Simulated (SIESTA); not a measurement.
```xyz
2
Lattice="0.0000 2.2189 2.2189 2.2189 0.0000 2.2189 2.2189 2.2189 0.0000" Properties=species:S:1:pos:R:3 pbc="T T T"
Ta     0.0000     0.0000     0.1500
C      2.2189     2.2189     2.2189
```

Method of the run: GGA PBEsol, numerical atomic orbitals DZP, PseudoDojo PBEsol standard norm-conserving potentials (rewritten from UPF to PSML) (SIESTA 5.4.2).

The set-up and first iterations of a SIESTA log for TaC (I4mm, 2 atoms in the cell):

```
reinit: Reading from file input.fdf

reinit: System Name: TaC
reinit: System Label: tac

coor:   Atomic-coordinates input format  =     Cartesian coordinates
coor:                                          (in units of alat)

siesta: Atomic coordinates (Bohr) and species
siesta:      0.00000   0.00000   0.28346  1        1
siesta:      4.19302   4.19302   4.19302  2        2

siesta: System type = bulk

initatomlists: Number of atoms, orbitals, and projectors:      2    32    40

siesta: ******************** Simulation parameters ****************************
redata: Spin configuration                          = none
redata: Time-Reversal Symmetry                      = T
redata: Number of Atomic Species                    =        2
redata: Mesh Cutoff                                 =   350.0000 Ry
redata: Net charge of the system                    =     0.0000 |e|
redata: Min. number of SCF Iter                     =        0
   [... lines left out ...]
diag: Parallel block-size                           = 33
diag: Parallel distribution                         =     1 x     1
diag: Used triangular part                          = Lower
diag: Absolute tolerance                            =  0.100E-15
diag: Orthogonalization factor                      =  0.100E-05
diag: Memory factor                                 =  1.0000

superc: Internal auxiliary supercell:     7 x     7 x     7  =     343
superc: Number of atoms, orbitals, and projectors:    686  10976  13720

                        Begin FIRE opt. move =      0

superc: Internal auxiliary supercell:     7 x     7 x     7  =     343
superc: Number of atoms, orbitals, and projectors:    686  10976  13720

outcell: Unit cell vectors (Ang):
        0.000000    2.218850    2.218850
        2.218850    0.000000    2.218850
        2.218850    2.218850    0.000000

outcell: Cell vector modules (Ang)   :    3.137928    3.137928    3.137928
outcell: Cell angles (23,13,12) (deg):     60.0000     60.0000     60.0000
outcell: Cell volume (Ang**3)        :     21.8481
new_DM -- step:     1
Initializing Density Matrix...

Attempting to read DM from file... Failed...
DM filled with atomic data:

InitMesh: MESH = 30 x 30 x 30 = 27000
InitMesh: Mesh cutoff (required, used) =   350.000   378.922 Ry

stepf: Methfessel-Paxton step function
       Using Hermite-Gauss polynomials of order  0
        iscf     Eharris(eV)        E_KS(eV)     FreeEng(eV)     dDmax    Ef(eV) dHmax(eV)
   scf:    1    -1910.324164    -1928.280059    -1928.282129  1.573921 -2.464170  9.540695
   scf:    2    -1934.083910    -1931.361187    -1931.364196  0.069014 -2.503427  7.225415
   scf:    3    -1934.989303    -1934.544748    -1934.547435  0.185915 -2.719919  1.116613
   scf:    4    -1933.774029    -1934.339170    -1934.344194  0.082703 -2.837725  2.309310
   scf:    5    -1934.689799    -1934.623179    -1934.626199  0.069396 -2.982021  0.211695
   scf:    6    -1934.625385    -1934.624677    -1934.627744  0.008262 -2.965975  0.023008
   scf:    7    -1934.624716    -1934.624698    -1934.627767  0.001360 -2.968025  0.012198
```

The relaxation is allowed 40 FIRE steps to bring the forces below 0.001 eV/Å, in a fixed cell.

**Question.** Will this run converge, and how will it end?

**Answer.** The SCF cycle shown converges, but the relaxation ends unconverged at its step limit. The largest force left is 0.0023 eV/Å, small but above the tolerance of 0.001 eV/Å. The forces on the two atoms add up to 0.003 eV/Å instead of zero, an artefact of the real-space mesh that depends on where the atoms sit relative to its points. While a net force of this size remains, at least one of the two atoms stays above the tolerance. The log goes on:

```
   scf:    8    -1934.624672    -1934.624694    -1934.627769  0.002328 -2.970286  0.010357
   scf:    9    -1934.624713    -1934.624705    -1934.627776  0.000164 -2.970135  0.001690
   scf:   10    -1934.624707    -1934.624706    -1934.627777  0.000048 -2.970143  0.000203
SCF Convergence by DM+H criterion
max |DM_out - DM_in|         :     0.0000482144
max |H_out - H_in|      (eV) :     0.0002027314
SCF cycle converged after 10 iterations

Using DM_out to compute the final energy and forces

siesta: E_KS(eV) =            -1934.6247

siesta: E_KS - E_eggbox =     -1934.6247

siesta: Atomic forces (eV/Ang):
     1   -0.000009   -0.000009   -1.873109
     2    0.000008    0.000008    1.869399
   Tot   -0.000000   -0.000000   -0.003710
   Max    1.873109
   Res    1.080370    sqrt( Sum f_i^2 / 3N )
   Max    1.873109    constrained

Stress tensor Voigt[x,y,z,yz,xz,xy] (kbar):      -14.58      -14.58     -103.85       -0.07       -0.07       -0.07
(Free)E + p*V (eV/cell)    -1934.0232
Target enthalpy (eV/cell)    -1934.6278
FIRE: No of elements:      6

                        Begin FIRE opt. move =     40

superc: Internal auxiliary supercell:     7 x     7 x     7  =     343
   [... lines left out ...]
outcell: Cell volume (Ang**3)        :     21.8481
        iscf     Eharris(eV)        E_KS(eV)     FreeEng(eV)     dDmax    Ef(eV) dHmax(eV)
siesta: FreeEng =     -1934.763173
   [... lines left out ...]

siesta: Stress tensor (static) (eV/Ang**3):
siesta:    -0.005398   -0.000043   -0.000043
siesta:    -0.000043   -0.005399   -0.000043
siesta:    -0.000043   -0.000043   -0.005425

siesta: Cell volume =         21.848108 Ang**3

siesta: Pressure (static):
siesta:                Solid            Molecule  Units
siesta:           0.00005889          0.00005861  Ry/Bohr**3
siesta:           0.00540718          0.00538091  eV/Ang**3
siesta:           8.66325713          8.62117184  kBar
```

The starting cell has typed, rounded lattice constants, without a prior relaxation at this level. Its lattice was rescaled by up to half a per cent. For this run, on top of that: one atom moved by 0.15 angstrom. Values carry the incompleteness of an atom-centred basis.

The run was DFT, GGA PBEsol, numerical atomic orbitals DZP, PseudoDojo PBEsol standard norm-conserving potentials (rewritten from UPF to PSML). Main settings of its input:

* **XC.functional**: GGA
* **XC.authors**: PBEsol
* **potentials**: PseudoDojo PBEsol standard
* **PAO.BasisSize**: DZP
* **PAO.EnergyShift**: 0.01 Ry
* **MeshCutoff**: 350 Ry
* **kgrid.MonkhorstPack**: 6 6 6
* **OccupationFunction**: MP
* **OccupationMPOrder**: 0
* **ElectronicTemperature**: 100 meV
* **MaxSCFIterations**: 150
* **SCF.Mixer.Method**: Pulay
